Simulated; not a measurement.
```xyz
24
Lattice="11.7063 0.0000 -2.4870 0.0000 5.2681 0.0000 -0.3871 0.0000 5.5921" Properties=species:S:1:pos:R:3 pbc="T T T"
Ti     1.6235     1.7925     3.8767
Si     7.6061     1.5614     2.2670
Ti     3.8425     3.4756     0.4719
Si     9.5663     3.7067    -0.4054
Ti     3.6490     4.4266     3.2680
Si     9.3727     4.1955     2.3907
Ti     1.8170     0.8415     1.0807
Si     7.7996     1.0726    -0.5290
O      0.5267     0.9682     5.1040
O      6.6674     1.3028     3.6040
O      4.9394     4.2999    -0.7554
O     10.5049     3.9653    -1.7424
O      4.7458     3.6022     2.0407
O     10.3113     3.9369     1.0537
O      0.7202     1.6659     2.3079
O      6.8610     1.3312     0.8079
O      2.2139     3.5479     4.0521
O      8.1475     3.1030     2.3155
O      3.2521     1.7202     0.2966
O      9.0248     2.1651    -0.4539
O      3.0585     0.9139     3.0926
O      8.8312     0.4689     2.3422
O      2.4075     4.3542     1.2560
O      8.3411     4.7992    -0.4806
```

Levels used, each named beside its values: PBE (plane waves to 420 eV, PAW); HSE06 (plane waves to 420 eV, PAW). Geometries and values that name no level are of the first. Scalar-relativistic, without spin–orbit coupling; the runs are not spin-polarised; PBE gaps are too small against experiment. Its k-point mesh 2×4×4, Fermi–Dirac width 0.01 eV. HSE06 ran on meshes of its own (2×3×3); its edges and gaps are taken over the mesh and over extra points off it, mostly where PBE has its edges.

### Question
Give the composition and order of this alloy cell, and its volume, bond lengths and gap.

### Answer
A 24-atom cell of (Ti,Si)O2 started in the monoclinic (baddeleyite) structure, site fractions Ti 0.500, Si 0.500, short-range order +0.71 among the nearest mixed sites of the first mixed sublattice (0 is random, a negative value favours unlike neighbours), space group P2_1/c at the end, an ordered arrangement that its symmetry holds, its cell sheared by up to 6° against the end member's.
* **volume per atom**: 14.16 Å³
* **O–Ti bonds (within 1.22 times the sum of covalent radii)**: 1.948 Å on average, from 1.815 to 2.365 (20)
* **O–Si bonds (within 1.22 times the sum of covalent radii)**: 1.647 Å on average, from 1.635 to 1.654 (16)
* **check of the structure type**: not passed: over a tenth of the atoms count other neighbours than the ideal type within 1.2 times their shortest bond (scaled by covalent radii), so no mixing enthalpy is given
* **PBE gap over the mesh and listed points off it**: 3.42 eV
* **HSE06 gap (2×3×3 mesh)**: 5.05 eV
